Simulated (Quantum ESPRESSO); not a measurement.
**How a calculation on TaAgWO7 (Imma, 20 atoms in the cell) responds to its settings**

```cif
data_Ag4O28Ta4W4
_chemical_formula_sum 'Ta4 Ag4 W4 O28'
_space_group_name_H-M_alt 'Imma'
_space_group_IT_number 74
_space_group_name_Hall '-I 2b 2'
_cell_length_a 7.28399
_cell_length_b 7.50965
_cell_length_c 10.53171
_cell_angle_alpha 90.000
_cell_angle_beta 90.000
_cell_angle_gamma 90.000
loop_
_space_group_symop_operation_xyz
  'x, y, z'
  '-x, -y, -z'
  '-x, -y+1/2, z'
  'x, y+1/2, -z'
  'x, -y, -z'
  '-x, y, z'
  '-x, y+1/2, -z'
  'x, -y+1/2, z'
  'x+1/2, y+1/2, z+1/2'
  '-x+1/2, -y+1/2, -z+1/2'
  '-x+1/2, -y, z+1/2'
  'x+1/2, y, -z+1/2'
  'x+1/2, -y+1/2, -z+1/2'
  '-x+1/2, y+1/2, z+1/2'
  '-x+1/2, y, -z+1/2'
  'x+1/2, -y, z+1/2'
loop_
_atom_site_label
_atom_site_type_symbol
_atom_site_symmetry_multiplicity
_atom_site_Wyckoff_symbol
_atom_site_fract_x
_atom_site_fract_y
_atom_site_fract_z
_atom_site_occupancy
Ta1 Ta 4 b 0.00000 0.00000 0.50000 1
Ag1 Ag 4 c 0.25000 0.25000 0.25000 1
W1 W 4 d 0.25000 0.25000 0.75000 1
O1 O 4 e 0.00000 0.25000 0.17150 1
O2 O 4 e 0.00000 0.75000 0.19191 1
O3 O 4 e 0.00000 0.25000 0.43319 1
O4 O 16 j 0.18728 0.06670 0.62754 1
```
(The calculation used a cell of 20 atoms; values per cell refer to that cell.)

Base run A: PBEsol, GBRV 1.5 ultrasoft (PBESOL) pseudopotentials (Quantum ESPRESSO), self-consistent single point.

Its settings: ecutwfc = 40 Ry; ecutrho = 320 Ry; occupations = smearing; smearing = cold; degauss = 0.0099958 Ry; K_POINTS = automatic 4 4 4 0 0 0; conv_thr = 1e-10 Ry; mixing_beta = 0.3.

The starting cell comes from a database of computed structures (which also holds hypothetical and non-ambient phases and stackings), without a prior relaxation at this level. Spin polarisation is off. In the base run, with a pressure of about -8 GPa the cell is away from its equilibrium volume at this level.

ΔF is the free energy per atom less that of run A. TS is the smearing term of cold smearing, not a physical entropy, and can be negative. All runs keep the 4 4 4 k-mesh, so the values at small widths hold for this mesh and aren't shown to be converged with k-points.

Run A gave: pressure (GPa) -7.61; largest force (eV/Å) 0.664; TS (meV/atom) 2.1.

Runs:
- B: degauss = 0.000146997 Ry
- C: degauss = 0.000734986 Ry
- D: degauss = 0.0018375 Ry
- E: degauss = 0.0036749 Ry
- F: degauss = 0.0073499 Ry
- G: degauss = 0.011025 Ry
- H: degauss = 0.02205 Ry

### Question
What does run D change against A?

### Answer
The free energy rises by 1.0 meV/atom, the pressure moves little (-7.61 to -7.65 GPa) and the largest force goes from 0.664 to 0.674 eV/Å.

### Question
What does run B change against A?

### Answer
The free energy rises by 1.1 meV/atom, the pressure moves little (-7.61 to -7.65 GPa) and the largest force goes from 0.664 to 0.677 eV/Å.

```
run  ΔF (meV/atom)  pressure (GPa)  largest force (eV/Å)  TS (meV/atom)
---  -------------  --------------  --------------------  -------------
A             0.00           -7.61                 0.664            2.1
B             1.06           -7.65                 0.677            0.0
C             1.05           -7.66                 0.676            0.0
D             1.03           -7.65                 0.674            0.1
E             0.87           -7.65                 0.673            0.4
F             0.46           -7.63                 0.669            1.0
G            -0.23           -7.61                 0.662            2.6
H              2.5           -7.92                 0.703          -15.3
```

Left out of this page: 1 run of the series stopped by limits of time or memory.
